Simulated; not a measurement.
Starting structure for N on the 1x1 (111) surface of fcc Al, one in a 2x2 cell, started at the site 'hollow Al-Al-Al over Al at depth 4.6 Å'.

```
CELL_PARAMETERS angstrom
      5.71619     0.00000     0.00000
     -2.85810     4.95037     0.00000
      0.00000     0.00000    26.50000
ATOMIC_POSITIONS crystal
  Al 0.16667 0.33333 0.36842
  Al 0.16667 0.83333 0.36842
  Al 0.66667 0.33333 0.36842
  Al 0.66667 0.83333 0.36842
  Al 0.33333 0.16667 0.45674
  Al 0.33333 0.66667 0.45674
  Al 0.83333 0.16667 0.45674
  Al 0.83333 0.66667 0.45674
  Al 0.00000 0.00000 0.54326
  Al 0.00000 0.50000 0.54326
  Al 0.50000 0.00000 0.54326
  Al 0.50000 0.50000 0.54326
  Al 0.16667 0.33333 0.63158
  Al 0.16667 0.83333 0.63158
  Al 0.66667 0.33333 0.63158
  Al 0.66667 0.83333 0.63158
  N  0.33333 0.16667 0.67234
```

Calculation: PBE (plane waves to 420 eV, PAW).

Slab: 17 atoms, 7.0 Å thick at the start under the adsorbate (thin: gaps and levels are the slab's own); k 6x6x1, smearing 0.1 eV, dipole-corrected; 8 atoms held, the rest relaxed; symmetry of the start imposed; spin-polarised, no spin-orbit, no U, no dispersion correction. Held atoms (counted from 1): 1, 2, 3, 4, 5, 6, 7, 8.

### Question
Which atoms move most when this structure relaxes, how far, and what energy is gained?

### Answer
the energy falls by 0.50 eV. At the end it is bonded to 3 Al. In PBE it is, or lies within 0.03 eV of, the lowest of the starts that converged. Moves over a fifth of the largest (Å, atoms counted from 1):

| atom | Δx | Δy | Δz |
|---|---|---|---|
| N17 | 0.00 | 0.00 | -0.27 |
| Al16 | 0.00 | 0.00 | -0.20 |
| Al13 | -0.05 | 0.03 | 0.11 |
| Al14 | 0.00 | -0.06 | 0.11 |
| Al15 | 0.05 | 0.03 | 0.11 |

Path of the relaxation:

```tsv
step	E − E_final (eV)	largest force component (eV/Å)
1	0.498	2.567
2	0.181	1.699
3	0.029	0.627
4	0.000	0.028
5	0.000	0.028
6	0.000	0.016
```
